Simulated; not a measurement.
ZnAu, response to strain

Start from ZnAu in the CsCl type structure (space group Pm-3m, No. 221; relaxed with 0.1 eV smearing).

```
CELL_PARAMETERS angstrom
      3.18677     0.00000     0.00000
      0.00000     3.18677     0.00000
      0.00000     0.00000     3.18677
ATOMIC_POSITIONS crystal
  Zn 0.50000 0.50000 0.50000
  Au 0.00000 0.00000 0.00000
```

Cartesian axes are those of the cell as printed.

Strains are applied to the cell and any free atomic positions relax; under biaxial strain the out-of-plane vector relaxes too.

Level of theory: PBE (PAW; 420 eV plane waves; no SOC).

Candidates:
(a) biaxial strain −0.83 %, plane normal [111], relaxed out of plane
(b) biaxial strain +1.67 %, plane normal [111], relaxed out of plane
(c) biaxial strain −1.67 %, plane normal [111], relaxed out of plane
(d) biaxial strain +1.25 %, plane normal [111], relaxed out of plane

Task: Order them by out-of-plane strain, highest first.

Result: (c) biaxial strain −1.67 %, plane normal [111], relaxed out of plane (+1.87 %), (a) biaxial strain −0.83 %, plane normal [111], relaxed out of plane (+0.86 %), (d) biaxial strain +1.25 %, plane normal [111], relaxed out of plane (-1.10 %), (b) biaxial strain +1.67 %, plane normal [111], relaxed out of plane (-1.43 %)

No phonon test of stability was made.
